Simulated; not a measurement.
A geometry from early in the relaxation of SiH3 on the 1x1 (100) surface of monoclinic HfO2 (cut with top plane 2 O), one in a 1x1 cell, started at the site 'top O'.

Host crystal: monoclinic HfO2, with a band gap (PBE, scalar-relativistic without spin-orbit coupling).

```yaml
crystal:
  lattice:
    - [5.21201, 0.00000, 0.00000]
    - [0.00000, 5.35246, 0.00000]
    - [0.00000, 0.00000, 28.50000]
  atoms:
    - { symbol: O, position: [0.18629, 0.86339, 0.33630] }
    - { symbol: O, position: [0.31371, 0.36339, 0.33630] }
    - { symbol: Hf, position: [0.07292, 0.16028, 0.37287] }
    - { symbol: Hf, position: [0.42708, 0.66028, 0.37287] }
    - { symbol: O, position: [0.73895, 0.90072, 0.39944] }
    - { symbol: O, position: [0.76105, 0.40072, 0.39944] }
    - { symbol: O, position: [0.24321, 0.43921, 0.42373] }
    - { symbol: O, position: [0.25679, 0.93921, 0.42373] }
    - { symbol: Hf, position: [0.55357, 0.17504, 0.45058] }
    - { symbol: Hf, position: [0.94644, 0.67504, 0.45058] }
    - { symbol: O, position: [0.66702, 0.50181, 0.48738] }
    - { symbol: O, position: [0.83298, 0.00181, 0.48738] }
    - { symbol: O, position: [0.16702, 0.67450, 0.51262] }
    - { symbol: O, position: [0.33298, 0.17450, 0.51262] }
    - { symbol: Hf, position: [0.05356, 0.00128, 0.54942] }
    - { symbol: Hf, position: [0.44643, 0.50128, 0.54942] }
    - { symbol: O, position: [0.74321, 0.73711, 0.57627] }
    - { symbol: O, position: [0.75679, 0.23711, 0.57627] }
    - { symbol: O, position: [0.23895, 0.27560, 0.60056] }
    - { symbol: O, position: [0.26105, 0.77559, 0.60056] }
    - { symbol: Hf, position: [0.57292, 0.01603, 0.62713] }
    - { symbol: Hf, position: [0.92708, 0.51603, 0.62713] }
    - { symbol: O, position: [0.68629, 0.31293, 0.66370] }
    - { symbol: O, position: [0.81371, 0.81293, 0.66370] }
    - { symbol: Si, position: [0.68629, 0.31293, 0.72686] }
    - { symbol: H, position: [0.95490, 0.31293, 0.74440] }
    - { symbol: H, position: [0.55198, 0.53945, 0.74440] }
    - { symbol: H, position: [0.55198, 0.08641, 0.74440] }
```

Model: 28-atom slab, 9.3 Å thick at the start under the adsorbate (thin: gaps and levels are the slab's own), 4x4x1 mesh, Fermi-Dirac 0.01 eV, dipole correction, one frame; no symmetry held; spin-polarised (the cell has an odd number of electrons, yet the relaxation ended without a magnetic moment), no spin-orbit, no U, no dispersion correction.

**Question.** Which of the free atoms feel forces over three tenths of the largest in PBE, and what are they? Held atoms (counted from 1): 1, 2, 3, 4, 5, 6, 7, 8, 9, 10, 11, 12.

**Answer.** 

```csv
atom,Fx (eV/Å),Fy,Fz
O23,-0.41,0.38,4.40
Hf22,2.74,1.65,-2.09
Hf21,-1.98,-2.58,-1.94
```
